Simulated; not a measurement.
**N on the 1x1 (111) surface of fcc Al, one in a 2x1 cell, started at the site 'hollow Al-Al-Al over Al at depth 4.6 Å'**

Method: PBE (plane waves to 420 eV, PAW).

Slab: 9 atoms, 7.0 Å thick at the start under the adsorbate (thin: gaps and levels are the slab's own); k 6x12x1, smearing 0.1 eV, dipole-corrected; 4 atoms held, the rest relaxed; start symmetry kept, larger cells not searched; spin-polarised, no spin-orbit, no U, no dispersion correction. The starting moment vanished. At the end it is bonded to 3 Al. In PBE it is, or lies within 0.03 eV of, the lowest of the starts that converged.

* **adsorption energy against ½ N2(g)**: -1.14 eV
* **work function of the top face**: 4.74 eV
* **change of the work function**: 0.71 eV
* **change of the step from the bottom to the top vacuum level, against the clean slab**: 0.84 eV
* **energy released by relaxation**: 0.89 eV
* **height of the binding atom over the mean of the host atoms within 0.3 Å of the top one**: 0.375 Å
* **magnetic moment of the cell**: 0.00 μB
* **nearest host atoms of the binding atom**: two Al at 1.79 Å (periodic images of one another), Al at 1.80 Å
* **largest move of a host atom**: 0.46 Å
* **cost**: about 8 core-minutes (a rough figure)

A negative adsorption energy means that the adsorbate is more stable on the surface than in its reference.
